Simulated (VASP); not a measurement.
# Li: transverse stress against strain

Li (bcc, Im-3m, 20.145 Å³/atom and stress up to 0.04 GPa in the relaxed cell, cube axes along x, y and z) under a strain ε along a cube axis (axis z), the other axes held. PBE in VASP (plane waves, PAW), 600 eV, 18×18×18 Γ-centred mesh, Methfessel-Paxton smearing 0.10 eV. Against the start cell, which lies near the measured one, the relaxed cell differs by -5.2 % in volume; the values below rest on it. Stress is positive for a compressed cell.

Here s stands for strain and y for stress xx.

```csv
strain (%),stress xx (GPa)
-3.00,?
-1.50,0.18
-1.00,0.10
-0.50,0.03
0.00,-0.04
0.50,-0.11
1.00,-0.18
1.50,-0.25
```

### Question
Fit y against s with a straight line, and predict the withheld value at s = -3.00.

### Answer
Means: s 0, y -0.039. About the means, the sum of products is -0.99500 and the sum of squares of s is 7.0000; the slope is their ratio. Least squares gives y = -0.039 - 0.1421·s. Residuals (row less fit): 0.006, -0.003, -0.002, -0.001, 0.000, 0.001, 0.002; standard error 0.003 (degrees of freedom: 5). The slope gives the elastic constant C12 = about 14 GPa. At the withheld row, y = -0.039 - 0.1421 × (-3.0) = 0.387 GPa. The calculation gives 0.41 GPa, 0.023 GPa above the prediction (3.5 % of the range of y, the withheld row included). The row lies outside the fitted rows, so this is an extrapolation. The scatter of the fitted rows lies at the last printed digit.

In a metal these values are sensitive to mesh and smearing; energies are taken to zero smearing, stresses follow the free energy. Rows are the converged runs of the series near zero and its far end, less any whose ions stayed unrelaxed beside relaxed ones; series whose fitted rows scatter by over a few per cent of the range, as at a crossing or softening among them, aren't shown in this form. Most that stay on the fit to the last digits aren't either.
